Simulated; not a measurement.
# SiS2: pressure series

Base system: SiS$_{2}$ (space group Ibam, No. 72; a = 6.387 Å, b = 11.126 Å, c = 5.592 Å; made of chains).

Cell and atoms are relaxed at each pressure.

The values are results of an electronic-structure code, PBE, PAW, cutoff 420 eV, no spin-orbit coupling, earlier PAW set, not measurements.

Notes on the quantities. enthalpy: H = E + PV relative to the base's energy.

```
case              shortest interatomic distance       enthalpy  band gap
----------------  -----------------------------  -------------  --------
base                                    2.149 Å              –   3.10 eV
pressure 1.8 GPa                        2.141 Å  +0.30 eV/atom   2.66 eV
pressure 4.2 GPa                        2.133 Å  +0.64 eV/atom   2.36 eV
pressure 9 GPa                          2.120 Å  +1.24 eV/atom   2.14 eV
pressure 18 GPa                         2.101 Å  +2.24 eV/atom   1.65 eV
pressure 30 GPa                         2.083 Å  +3.43 eV/atom   0.69 eV
pressure 45 GPa                         2.069 Å  +4.77 eV/atom      zero
pressure 60 GPa                         2.311 Å  +5.86 eV/atom      zero
```

A case with no gap was solved on a k-mesh chosen for an insulator, which is coarse for it. From pressure 1.8 GPa on, the axis ratio c/a lies over 15 % from the base's, so the cell under pressure is far from its starting form. Load acts through the strain it causes; cell and atoms are relaxed under it. Between 45 and 60 GPa the structure itself changes, within the same space group: the chains merge into a network in which each Si has more S neighbours, at longer distances, so the shortest distance jumps up. Whether these cells are dynamically stable was not tested. No other phases were tried under pressure. The final runs are not spin-polarised. No dispersion term is included, though the crystal is made of layers, chains or molecules, so the chains of the base drift too far apart: its relaxation began at a = 5.614 Å and b = 9.583 Å and ended at the much larger cell given above. Much of the change from the base to 1.8 GPa in cell shape comes from this and not from a real response to pressure. A zero or small gap of SiS2 under pressure 45 GPa can be the functional's error rather than a property of the material.
